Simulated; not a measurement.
**Response to strain in BAs**

Take BAs in the zinc blende structure (space group F-43m, No. 216; a = 4.809 Å) as the base. Axes: x, y, z lie along the cube axes.

Strains are applied to the cell and any free atomic positions relax.

Computed with PBE/PAW, scalar-relativistic without spin-orbit coupling.

Notes on the quantities. energy relative to the base: free energy F.

```
variant                      band gap  energy relative to the base  shortest interatomic distance
---------------------------  --------  ---------------------------  -----------------------------
base                          1.21 eV                   0 meV/atom                        2.082 Å
tensor shear ε_xy = +2.00 %         …                            …                              …
tensor shear ε_xy = +0.29 %   1.18 eV                +0.2 meV/atom                        2.080 Å
tensor shear ε_xy = +0.57 %   1.15 eV                +0.8 meV/atom                        2.077 Å
tensor shear ε_xy = +1.43 %   1.02 eV                +5.2 meV/atom                        2.069 Å
tensor shear ε_xy = +1.71 %   0.97 eV                +7.4 meV/atom                        2.067 Å
tensor shear ε_xy = +0.86 %   1.12 eV                +1.9 meV/atom                        2.075 Å
tensor shear ε_xy = +1.14 %   1.07 eV                +3.3 meV/atom                        2.072 Å
```

Task: What belongs in the blanks?

Result: 
- tensor shear ε_xy = +2.00 %, band gap: 0.90 eV
- tensor shear ε_xy = +2.00 %, energy relative to the base: +10 meV/atom
- tensor shear ε_xy = +2.00 %, shortest interatomic distance: 2.064 Å

Whether these cells are dynamically stable was not tested.
